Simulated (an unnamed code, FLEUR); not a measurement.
An unnamed-code input for a self-consistent single point of CaC₂ (P1, 6 atoms in the cell) (DFT, LDA (PW92), plane waves, PAW files made with PBE):

Unnamed-code input:
```yaml
crystal:
  lattice:
    - [4.407230, 0.000000, 0.000000]
    - [0.000000, 5.904350, 0.000000]
    - [0.000000, 0.000000, 3.897340]
  atoms:
    - { symbol: Ca, position: [-0.011280, 0.012007, -0.003454] }
    - { symbol: Ca, position: [0.497908, 0.499149, 0.495170] }
    - { symbol: C, position: [0.882910, 0.558105, 0.001027] }
    - { symbol: C, position: [0.114349, 0.425884, -0.001539] }
    - { symbol: C, position: [0.396853, 0.935875, 0.505113] }
    - { symbol: C, position: [0.619261, 0.068981, 0.503683] }
kpoints:
  mp_grid: { grid: [4, 3, 5] }
hamiltonian:
  xc: lda
  pseudopotentials: { paw: { folder: ./paw }, kind: paw }
scf:
  occupations: { method: fixed }
output:
  forces: true
  eigenvalues: true
  stress: true
```

Problem. Give the FLEUR input for the same structure, mesh, smearing and functional.

Solution. One input that does it (others would too):

Input of the input generator:

```
scf CaC2
&input film=f /
1.0000000000 0.0000000000 0.0000000000
0.0000000000 1.3396963626 0.0000000000
0.0000000000 0.0000000000 0.8843060153
8.3284576682
1.0 1.0 1.0

6
20 -0.0112800000 0.0120070000 -0.0034540000
20 0.4979080000 0.4991490000 0.4951700000
6 0.8829100000 0.5581050000 0.0010270000
6 0.1143490000 0.4258840000 -0.0015390000
6 0.3968530000 0.9358750000 0.5051130000
6 0.6192610000 0.0689810000 0.5036830000

&comp jspins=1 /
&exco xctyp='pz' /
&kpt div1=4 div2=3 div3=5 gamma=t /
&end /
```

```xml
<?xml version="1.0" encoding="UTF-8" standalone="no"?>
<fleurInput fleurInputVersion="0.39">
   <comment>
      scf CaC2                                                                                            
   </comment>
   <calculationSetup>
      <cutoffs Kmax="4.7" Gmax="16.4" GmaxXC="16.4" numbands="0"/>
      <scfLoop itmax="100" minDistance="0.00001" maxIterBroyd="99" imix="Anderson" alpha="0.05" precondParam="0.0" spinf="2.0"/>
      <coreElectrons ctail="T" frcor="F" kcrel="0" coretail_lmax="0"/>
      <xcFunctional name="pz" relativisticCorrections="F"/>
      <magnetism jspins="1"/>
      <soc l_soc="F" theta="0.0" phi="0.0" spav="F"/>
      <expertModes spex="0" secvar="F"/>
      <geometryOptimization l_f="T" forcealpha="1.0" forcemix="BFGS" epsdisp="0.00001" epsforce="0.00001"/>
      <ldaU l_linMix="F" mixParam="0.05" spinf="1.0"/>
   </calculationSetup>
   <cell>
      <bzIntegration valenceElectrons="36.0" mode="hist" fermiSmearingEnergy="0.0001">
         <kPointListSelection listName="default-1"/>
         <!-- k-points included here -->
         <xi:include xmlns:xi="http://www.w3.org/2001/XInclude" href="kpts.xml"> </xi:include>
      </bzIntegration>
      <!-- symmetry operations included here -->
      <xi:include xmlns:xi="http://www.w3.org/2001/XInclude" href="sym.xml"> </xi:include>
      <bulkLattice scale="1.0">
         <bravaisMatrix>
            <row-1>    8.3284576682000004     0.0000000000000000     0.0000000000000000</row-1>
            <row-2>    0.0000000000000000    11.1576044441556181     0.0000000000000000</row-2>
            <row-3>    0.0000000000000000     0.0000000000000000     7.3649052141606717</row-3>
         </bravaisMatrix>
      </bulkLattice>
   </cell>
   <atomSpecies>
      <species name="Calcium (Ca)" element="Ca" atomicNumber="20">
         <mtSphere radius="2.68" gridPoints="925" logIncrement="0.013"/>
         <atomicCutoffs lmax="10" lnonsphr="8"/>
         <electronConfig flipSpins="F">
            <coreConfig>(1s1/2) (2s1/2) (2p1/2) (2p3/2)</coreConfig>
            <valenceConfig>(3s1/2) (3p1/2) (3p3/2) (4s1/2)</valenceConfig>
         </electronConfig>
         <energyParameters s="4" p="4" d="3" f="4"/>
         <lo type="SCLO" l="0" n="3" eDeriv="0"/>
         <lo type="SCLO" l="1" n="3" eDeriv="0"/>
      </species>
      <species name="Carbon (C)" element="C" atomicNumber="6">
         <mtSphere radius="1.11" gridPoints="385" logIncrement="0.026"/>
         <atomicCutoffs lmax="6" lnonsphr="4"/>
         <electronConfig flipSpins="F">
            <coreConfig>(1s1/2)</coreConfig>
            <valenceConfig>(2s1/2) (2p1/2) (2p3/2)</valenceConfig>
            <stateOccupation state="(2p1/2)" spinUp="0.3333333333333" spinDown="0.3333333333333"/>
            <stateOccupation state="(2p3/2)" spinUp="0.6666666666667" spinDown="0.6666666666667"/>
         </electronConfig>
         <energyParameters s="2" p="2" d="3" f="4"/>
      </species>
   </atomSpecies>
   <atomGroups>
      <atomGroup species="Calcium (Ca)">
         <relPos label="                   1">-.0112800000 .0120070000 -.0034540000</relPos>
         <force calculate="T" relaxXYZ="TTT"/>
      </atomGroup>
      <atomGroup species="Calcium (Ca)">
         <relPos label="                   2">.4979080000 .4991490000 .4951700000</relPos>
         <force calculate="T" relaxXYZ="TTT"/>
      </atomGroup>
      <atomGroup species="Carbon (C)">
         <relPos label="                   3">-.1170900000 -.4418950000 .0010270000</relPos>
         <force calculate="T" relaxXYZ="TTT"/>
      </atomGroup>
      <atomGroup species="Carbon (C)">
         <relPos label="                   4">.1143490000 .4258840000 -.0015390000</relPos>
         <force calculate="T" relaxXYZ="TTT"/>
      </atomGroup>
      <atomGroup species="Carbon (C)">
         <relPos label="                   5">.3968530000 -.0641250000 -.4948870000</relPos>
         <force calculate="T" relaxXYZ="TTT"/>
      </atomGroup>
      <atomGroup species="Carbon (C)">
         <relPos label="                   6">-.3807390000 .0689810000 -.4963170000</relPos>
         <force calculate="T" relaxXYZ="TTT"/>
      </atomGroup>
   </atomGroups>
   <output dos="F" band="F" slice="F">
      <checks vchk="F" cdinf="F"/>
      <bandDOS minEnergy="-.5*Htr" maxEnergy="0.5*Htr" sigma="0.015" storeEVData="T"/>
      <vacuumDOS vacdos="F" integ="F" star="F" nstars="0" locx1="0.0" locy1="0.0" locx2="0.0" locy2="0.0" nstm="0" tworkf="0.0"/>
      <unfoldingBand unfoldBand="F" supercellX="1" supercellY="1" supercellZ="1"/>
      <plotting iplot="0" polar="F">
         <plot TwoD="T" vec1="  1.0  0.0  0.0" vec2="  0.0  1.0  0.0" vec3="  0.0  0.0  1.0" zero="  0.0  0.0  0.0" file="plot"/>
      </plotting>
      <chargeDensitySlicing numkpt="0" minEigenval="0.0" maxEigenval="0.0" nnne="0" pallst="F"/>
      <specialOutput eonly="F"/>
      <magneticCircularDichroism mcd="F" energyLo="-10.0" energyUp="0.0"/>
   </output>
  <!-- We include the file relax.xml here to enable relaxations (see documentation) -->
  <xi:include xmlns:xi="http://www.w3.org/2001/XInclude" href="relax.xml"> <xi:fallback/> </xi:include>
</fleurInput>
```

Basis, cutoffs, solver keys and any potentials are the target program's own. This input uses DFT, LDA (Perdew-Zunger), all-electron FLAPW (FLEUR), scalar-relativistic valence. LDA parametrisations can differ slightly between programs.

The starting cell comes from a database of computed structures (which also holds hypothetical and non-ambient phases and stackings), without a prior relaxation at this level. For this run, on top of that: atoms moved at random.
